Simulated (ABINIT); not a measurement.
Worked example: dielectric-response calculation of NaBr (Fm-3m, 2 atoms in the cell) in ABINIT.

Computed with PBE, norm-conserving pseudopotentials (PseudoDojo nc-sr-05 PBE standard) (plane waves; ABINIT).

Input:

```
# NaBr, PseudoDojo nc-sr-05 PBE standard
pp_dirpath "./"
pseudos "Na.upf, Br.upf"
acell 3*1.0
rprim
         0.0000000000    5.6126283196    5.6126283196
         5.6126283196    0.0000000000    5.6126283196
         5.6126283196    5.6126283196    0.0000000000
natom 2
ntypat 2
znucl 11 35
typat 1 2
xred
         0.0000000000    0.0000000000    0.0000000000
         0.5000000000    0.5000000000    0.5000000000
ecut 57
ixc 11
occopt 1
nband 8
kptopt 1
ngkpt 5 5 5
nshiftk 1
shiftk 0 0 0
istwfk *1
nstep 50
tolvrs1 1.0e-16
ndtset 3
prtwf1 1
getwfk2 1
iscf2 -3
kptopt2 2
nqpt2 1
qpt2 0 0 0
rfelfd2 2
tolwfr2 1.0e-20
prtwf2 1
getddk3 2
rfelfd3 3
getwfk3 1
kptopt3 2
nqpt3 1
qpt3 0 0 0
tolvrs3 1.0e-09
chneut 0
enunit 2
```

The program printed (abridged):

```
--- !BeginCycle
solver: {iscf: 7, nstep: 50, nline: 4, wfoptalg: 0, }
tolerances: {tolvrs: 1.00E-16, }
...

     iter   Etot(hartree)      deltaE(h)  residm     vres2
 ETOT  1  -61.160942660475    -6.116E+01 8.584E-01 7.065E+01
 ETOT  2  -61.562481328675    -4.015E-01 7.449E-05 2.575E+01
 ETOT  3  -61.563386336384    -9.050E-04 2.159E-06 5.429E+00
 ETOT  4  -61.563411352075    -2.502E-05 1.460E-07 3.664E-01
 ETOT  5  -61.563438754686    -2.740E-05 2.226E-07 6.244E-02
   [... 5 lines left out ...]
 ETOT 11  -61.563440504199    -9.592E-12 5.823E-17 1.979E-12
 ETOT 12  -61.563440504190     9.237E-12 9.060E-19 1.462E-14
 ETOT 13  -61.563440504196    -6.537E-12 8.008E-21 2.496E-16
 ETOT 14  -61.563440504192     3.837E-12 1.934E-22 1.405E-17
 At SCF step   14       vres2   =  1.41E-17 < tolvrs=  1.00E-16 =>converged.

 Cartesian components of stress tensor (hartree/bohr^3)
  sigma(1 1)= -3.59205040E-05  sigma(3 2)=  0.00000000E+00
  sigma(2 2)= -3.59205040E-05  sigma(3 1)=  0.00000000E+00
  sigma(3 3)= -3.59205040E-05  sigma(2 1)=  0.00000000E+00

 ----iterations are completed or convergence reached----

 reduced coordinates (array xred) for    2 atoms
       0.000000000000      0.000000000000      0.000000000000
       0.500000000000      0.500000000000      0.500000000000
 cartesian forces (eV/Angstrom) at end:
    1     -0.00000000000000    -0.00000000000000    -0.00000000000000
    2     -0.00000000000000    -0.00000000000000    -0.00000000000000
 frms,max,avg= 0.0000000E+00 0.0000000E+00   0.000E+00  0.000E+00  0.000E+00 e/A
   [... lines left out ...]
 Fermi (or HOMO) energy (hartree) =  -0.00306   Average Vxc (hartree)=  -0.29755
 Fermi (or HOMO) energy (eV) =  -0.08337   Average Vxc (eV)=  -8.09684
total_energy        : -6.15634405041925E+01
-Cartesian components of stress tensor (GPa)         [Pressure=  1.0568E+00 GPa]
 Unit cell volume ucvol=  3.5361351E+02 bohr^3
  WARNING : still subject to testing - especially symmetries.
 Unit cell volume ucvol=  3.5361351E+02 bohr^3
   [... lines left out ...]
   3    2   2    4         0.0000000000         0.0000000000

   1    1   3    4         0.0000000000         0.0000000000
   2    1   3    4        -0.0000000000         0.0000000000
   3    1   3    4         1.1309059436         0.0000000000
   1    2   3    4        -0.0000000000         0.0000000000
   2    2   3    4         0.0000000000         0.0000000000
   3    2   3    4        -1.1424303991         0.0000000000

 Calculation completed.
```

The run converged in 14 iterations. 

Summary of the result:
```
Property                                                                                              Value
----------------------------------------------------------------------------------------  -----------------
Free energy E − TS                                                                              -1675.23 eV
Fermi level (on the code's own zero)                                                               -0.08 eV
Pressure                                                                                           1.06 GPa
ε∞ at this k-point mesh, which may be far from converged in small-gap cells (xx, yy, zz)   2.92, 2.92, 2.92
Born charges at this mesh (mean of the diagonal, e)                                       Na 1.13, Br -1.14
```

The starting cell has typed, rounded lattice constants, without a prior relaxation at this level. Its lattice was rescaled by up to half a per cent.

Cost on one core of a shared machine: roughly 3 min.
